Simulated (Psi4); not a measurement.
Psi4 1.11, B3LYP/def2-svpd, scf_type pk: Cu(Cl) ([Cl][Cu]), 2 atoms. The geometry is a generated start, not checked to be a minimum at this level.

```
Item                                              Value
-----------------------  ------------------------------
task                                             energy
method                                            b3lyp
basis                                         def2-svpd
memory                                             7 GB
e_convergence                                     1e-08
d_convergence                                     1e-07
guess                    auto, which took SAD (default)
diis_max_vecs                              10 (default)
scf_initial_accelerator                 adiis (default)
dft_radial_points                          75 (default)
dft_spherical_points                      302 (default)
basis functions                                      61
grid points                                       43562
```

```xyz
2

Cu    -0.6068    -0.5797    -0.5900
Cl     0.6068     0.5797     0.5900
```

The reference run uses exact four-centre integrals (scf_type = pk). Each setting ran once; only counts and results are compared.

Settings tried, all else as in the reference:
- scf_type = dfdirj+link
- scf_type = cd, cholesky_tolerance = 1e-05
- scf_type = dfdirj+cosx, cosx_radial_points_final = 50, cosx_spherical_points_final = 194
- scf_type = dfdirj+snlink
- scf_type = dfdirj+cosx, cosx_radial_points_final = 25, cosx_spherical_points_final = 50
- scf_type = mem_df
- scf_type = dfdirj+cosx, cosx_radial_points_final = 75, cosx_spherical_points_final = 302
- scf_type = dfdirj+cosx
- scf_type = cd, cholesky_tolerance = 0.0001 (default)
- scf_type = cd, cholesky_tolerance = 1e-06

Q: Which of these stay within 1.0 meV/atom in energy of the reference run?

A: Within it: scf_type = cd, cholesky_tolerance = 1e-06; scf_type = mem_df; scf_type = dfdirj+cosx; scf_type = cd, cholesky_tolerance = 0.0001 (default); scf_type = dfdirj+snlink; scf_type = dfdirj+link; scf_type = cd, cholesky_tolerance = 1e-05. Outside: scf_type = dfdirj+cosx, cosx_radial_points_final = 50, cosx_spherical_points_final = 194; scf_type = dfdirj+cosx, cosx_radial_points_final = 75, cosx_spherical_points_final = 302; scf_type = dfdirj+cosx, cosx_radial_points_final = 25, cosx_spherical_points_final = 50.

```tsv
setting	energy against the reference
scf_type = cd, cholesky_tolerance = 1e-06	−0.0018 meV/atom
scf_type = mem_df	−0.069 meV/atom
scf_type = dfdirj+cosx	−0.26 meV/atom
scf_type = cd, cholesky_tolerance = 0.0001 (default)	−0.45 meV/atom
scf_type = dfdirj+snlink	−0.49 meV/atom
scf_type = dfdirj+link	−0.52 meV/atom
scf_type = cd, cholesky_tolerance = 1e-05	+0.56 meV/atom
scf_type = dfdirj+cosx, cosx_radial_points_final = 50, cosx_spherical_points_final = 194	+16 meV/atom
scf_type = dfdirj+cosx, cosx_radial_points_final = 75, cosx_spherical_points_final = 302	+16 meV/atom
scf_type = dfdirj+cosx, cosx_radial_points_final = 25, cosx_spherical_points_final = 50	+44 meV/atom
```

Total energies are compared; such shifts often cancel in part in energy differences. The DFDIRJ builders fit J, which adds its shift to that of exchange. Psi4 runs the final COSX grid once, on the density of the start grid, so a finer final grid need not come closer to the reference. The two finest final grids agree with each other at +16 meV/atom, so the small shift of COSX on its default grids is likely a chance cancellation of errors, not a sign of a better grid. No test of the SCF solution's stability was run. Also tried and not ranked: scf_type = direct (same energy as a listed run); scf_type = cd, cholesky_tolerance = 0.01 (possibly another state); scf_type = cd, cholesky_tolerance = 0.001 (possibly another state). The tolerance is a choice made for this comparison.
